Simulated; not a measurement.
A structure of fcc Pd (1 1 1) on rutile TiO2 (1 0 1) (film strained to the substrate, started from cuts of the bulks and a machine-learned relaxation; slabs Ti10O24 and Pd16, which can lie off the formulas) off equilibrium:

```xyz
50
Lattice="5.5087 0.0000 -0.0427 0.0000 4.6435 -0.0447 -1.5652 0.1525 23.8753" Properties=species:S:1:pos:R:3 pbc="T T T"
Ti     0.9635     4.6303     2.3325
Ti     3.6961     2.2828     2.6578
O      3.8465     3.2473     0.6244
O      5.1056     1.0892     1.7987
O      1.0756     3.6796     0.6740
O      2.3771     1.2625     1.8076
Ti     2.5889     4.6605     4.9999
Ti     0.0096     2.3761     4.9978
O     -0.1053     3.2788     3.2934
O      1.1372     0.9515     4.2686
O      2.6363     3.7078     3.2652
O      3.8924     1.3913     4.2898
Ti     4.3391     4.6832     7.3758
Ti     1.5326     2.3507     7.6481
O      1.5087     3.2640     5.7867
O      2.7346     0.9182     6.7750
O      4.2626     3.7320     5.7462
O     -0.0138     1.4165     6.7759
Ti     0.3342     4.7199    10.0640
Ti     3.2661     2.3785    10.0214
O      3.1206     3.2473     8.2781
O      4.3432     0.9621     9.2648
O      0.3575     3.7511     8.3045
O      1.5865     1.4358     9.2929
Ti     2.1611     4.6772    12.3661
Ti    -0.6175     2.3694    12.7428
O      4.7185     3.3225    10.7789
O      0.4605     1.0184    11.7972
O      1.9612     3.7562    10.7480
O      3.2235     1.4454    11.7764
O      0.7539     3.4884    13.2475
O      2.0194     1.0038    14.4379
O      3.4838     3.6677    13.2279
O     -0.7218     1.4505    14.4034
Pd    -0.6845     2.4048    16.2991
Pd     2.0727     2.2446    16.2959
Pd     3.4618     4.4543    15.2097
Pd     0.6440     4.3918    15.1795
Pd    -0.5903     4.6918    17.7532
Pd     2.1644     4.6056    17.7518
Pd     3.5244     2.3441    18.6898
Pd     0.7652     2.3481    18.7125
Pd    -0.5625     2.3811    21.1865
Pd     2.1969     2.3107    21.1618
Pd     3.5860     0.0325    20.2386
Pd     0.8256     0.0306    20.2626
Pd    -0.5041     0.1271    22.6911
Pd     2.2519    -0.0233    22.6600
Pd     3.6708     2.1441    23.7271
Pd     0.8541     2.1903    23.6886
```

Method: PBE (plane waves to 420 eV, PAW). No spin–orbit coupling; the runs are not spin-polarised. Its k-point mesh 5×6×1, Fermi–Dirac width 0.05 eV.

**Question.** What forces act on the atoms (eV/Å, in the order given), and what is the pressure?

**Answer.** 
| atom | Fx | Fy | Fz |
|---|---|---|---|
| Ti1 | 0.124 | -0.094 | 0.528 |
| Ti2 | 0.047 | 0.068 | 0.560 |
| O3 | -0.032 | -0.220 | -0.857 |
| O4 | 0.077 | 0.073 | -0.365 |
| O5 | 0.017 | 0.077 | -0.829 |
| O6 | -0.189 | 0.034 | -0.282 |
| Ti7 | -0.028 | -0.033 | 0.300 |
| Ti8 | 0.190 | -0.015 | 0.504 |
| O9 | -0.124 | 0.063 | -0.162 |
| O10 | 0.047 | -0.109 | -0.195 |
| O11 | -0.043 | -0.025 | -0.109 |
| O12 | 0.070 | 0.464 | -0.636 |
| Ti13 | 0.002 | -0.035 | -0.067 |
| Ti14 | -0.001 | -0.027 | 0.086 |
| O15 | -0.161 | -0.107 | -0.086 |
| O16 | 0.117 | -0.154 | -0.192 |
| O17 | -0.105 | 0.167 | 0.073 |
| O18 | 0.094 | 0.153 | -0.074 |
| Ti19 | -0.187 | 0.006 | -0.470 |
| Ti20 | 0.039 | -0.063 | -0.267 |
| O21 | -0.133 | -0.156 | 0.186 |
| O22 | 0.158 | -0.092 | 0.059 |
| O23 | -0.085 | 0.144 | 0.058 |
| O24 | 0.145 | 0.190 | -0.110 |
| Ti25 | -0.076 | 0.076 | -0.607 |
| Ti26 | -0.097 | -0.117 | -0.540 |
| O27 | -0.065 | -0.129 | 0.176 |
| O28 | 0.100 | 0.057 | 0.185 |
| O29 | -0.052 | 0.486 | 0.655 |
| O30 | 0.035 | -0.031 | 0.109 |
| O31 | -0.031 | 0.106 | 0.361 |
| O32 | 0.083 | -0.159 | 0.825 |
| O33 | 0.177 | 0.038 | 0.321 |
| O34 | 0.002 | 0.148 | 0.814 |
| Pd35 | -0.008 | -0.480 | -0.765 |
| Pd36 | -0.051 | 0.111 | -0.823 |
| Pd37 | -0.397 | -0.160 | -0.194 |
| Pd38 | 0.373 | -0.020 | 0.045 |
| Pd39 | 0.038 | -0.034 | 0.055 |
| Pd40 | -0.022 | 0.112 | -0.071 |
| Pd41 | -0.027 | 0.011 | 0.171 |
| Pd42 | -0.017 | -0.002 | 0.187 |
| Pd43 | -0.019 | 0.025 | -0.034 |
| Pd44 | -0.025 | 0.099 | 0.030 |
| Pd45 | 0.000 | 0.012 | -0.186 |
| Pd46 | 0.027 | 0.029 | -0.184 |
| Pd47 | -0.003 | -0.483 | 0.752 |
| Pd48 | 0.019 | 0.101 | 0.807 |
| Pd49 | -0.396 | 0.009 | 0.007 |
| Pd50 | 0.390 | -0.113 | 0.248 |

Pressure: -0.87 GPa.
